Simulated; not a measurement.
## Point defects in InSb

Base system: a 16-atom supercell of InSb in the rock salt structure (space group Fm-3m, No. 225) at its relaxed geometry.

```
CELL_PARAMETERS angstrom
      0.00000     6.08800     6.08800
      6.08800     0.00000     6.08800
      6.08800     6.08800     0.00000
ATOMIC_POSITIONS crystal
  Sb 0.00000 0.00000 0.00000
  Sb 0.00000 0.00000 0.50000
  Sb 0.00000 0.50000 0.00000
  Sb 0.00000 0.50000 0.50000
  Sb 0.50000 0.00000 0.00000
  Sb 0.50000 0.00000 0.50000
  Sb 0.50000 0.50000 0.00000
  Sb 0.50000 0.50000 0.50000
  In 0.25000 0.25000 0.25000
  In 0.25000 0.25000 0.75000
  In 0.25000 0.75000 0.25000
  In 0.25000 0.75000 0.75000
  In 0.75000 0.25000 0.25000
  In 0.75000 0.25000 0.75000
  In 0.75000 0.75000 0.25000
  In 0.75000 0.75000 0.75000
```

One neutral defect a cell, atoms relaxed at fixed cell.

The values are results of r2SCAN/PAW, no spin-orbit coupling, not measurements.

```tsv
change	largest displacement of a host atom from its site in the perfect cell	pressure	energy gained by relaxation
perfect supercell	–	-0.1 GPa	–
Ta on a In site	0.21 Å	0.0 GPa	0.75 eV
Sb vacancy	?	0.1 GPa	?
Sb on a In site (antisite)	0.01 Å	0.3 GPa	0.00 eV
```

Q: Complete the table.

A: 
- Sb vacancy, largest displacement of a host atom from its site in the perfect cell: 0.11 Å
- Sb vacancy, energy gained by relaxation: 0.12 eV

Small neutral supercell, no image correction; dilute-limit values will differ. No symmetry-breaking start was tried, so stability is untested. This is not the ambient-pressure structure of InSb.
